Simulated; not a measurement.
Consider AlV$_{2}$C (space group P6_3/mmc, No. 194).

```
AlV2C
1.0
    2.90520     0.00000     0.00000
   -1.45260     2.51598     0.00000
    0.00000     0.00000    13.13458
Al V C
2 4 2
Direct
  0.33333   0.66667   0.75000
  0.66667   0.33333   0.25000
  0.33333   0.66667   0.08521
  0.66667   0.33333   0.58521
  0.66667   0.33333   0.91479
  0.33333   0.66667   0.41479
  0.00000   0.00000   0.00000
  0.00000   0.00000   0.50000
```

Cartesian axes are those of the cell as printed.

Level of theory: PBE, PAW, cutoff 420 eV, scalar-relativistic without spin-orbit coupling.

Before the change:

The shortest interatomic distance comes out as 201.6 pm and the pressure is 0.0 GPa.

One thing is altered: the symmetric strain tensor [-0.0171 -0.0016 -0.0232; -0.0016 0.0132 -0.0115; -0.0232 -0.0115 0.0044], atoms relaxed at fixed cell.

Q: What happens to the energy relative to the base, largest internal atomic displacement, shortest interatomic distance and pressure?

A: The energy goes up by 20 meV/atom; the largest internal atomic displacement amounts to 0.045 Å; the shortest interatomic distance decreases by 3.2 pm, from 201.6 pm to 198.4 pm; the pressure (mean of the normal stresses, compression positive) goes from zero to 0.5 GPa.

Without a gap, meshes like the base's 18×18×4 leave anisotropic stresses uncertain by several tenths of a GPa, and small strain energies with them. Whether these cells are dynamically stable was not tested. Starting moments died away, wholly or in part, for the base; another magnetic solution may exist. All final runs are without spin polarisation.
